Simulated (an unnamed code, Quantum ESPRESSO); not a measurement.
One structure in several programs: LaOF (P4/nmm, 6 atoms in the cell)

Self-consistent single point.

```
CELL_PARAMETERS angstrom
      3.97361     0.00000     0.00000
      0.00000     3.97361     0.00000
      0.00000     0.00000     5.67729
ATOMIC_POSITIONS crystal
  La 0.50000 0.00000 0.71571
  La 0.00000 0.50000 0.28429
  O  0.00000 0.00000 0.50000
  O  0.50000 0.50000 0.50000
  F  0.50000 0.50000 0.00000
  F  0.00000 0.00000 0.00000
```

Shared settings, as the unnamed code writes them: kpoints.mp_grid.grid = 2 2 2; scf.occupations.method = fixed. Potentials and cutoffs stand in the table.

```csv
code,model,pressure (GPa),largest force (eV/Å),gap on the mesh (eV),cutoff
unnamed code,"PBEsol, PAW files made with PBE",7.86,0.604,5.012,30.9 Ry
Quantum ESPRESSO,"PBEsol, GBRV 1.5 ultrasoft (PBESOL) pseudopotentials",8.35,0.645,5.092,40 Ry
```

Gaps are read on the mesh. Another mesh or the band path gives a smaller gap, so these values are not converged in the mesh.

The spread over the programs that give each value: pressure within 0.49 GPa; largest force within 0.041 eV/Å; gap on the mesh within 0.080 eV.

The unnamed code's pressure is given at a fixed set of plane waves, as the other plane-wave codes print theirs; with its correction for the finite basis it is 8.19 GPa (the shift of 0.33 GPa shows how far the cutoff is from converged).

On the base mesh (8 8 5) the same programs gave: the unnamed code pressure 6.92 GPa, gap on the mesh 4.768 eV; Quantum ESPRESSO pressure 7.41 GPa, gap on the mesh 4.837 eV.

The values differ from the base mesh's, so the mesh still matters here: the table compares the programs at equal settings.

The starting cell comes from a database of computed structures (which also holds hypothetical and non-ambient phases and stackings), without a prior relaxation at this level. Its lattice was rescaled by a random factor within 2.5 % of one.

Left out of this page: CP2K (on another mesh).

Keys are those of the unnamed code.
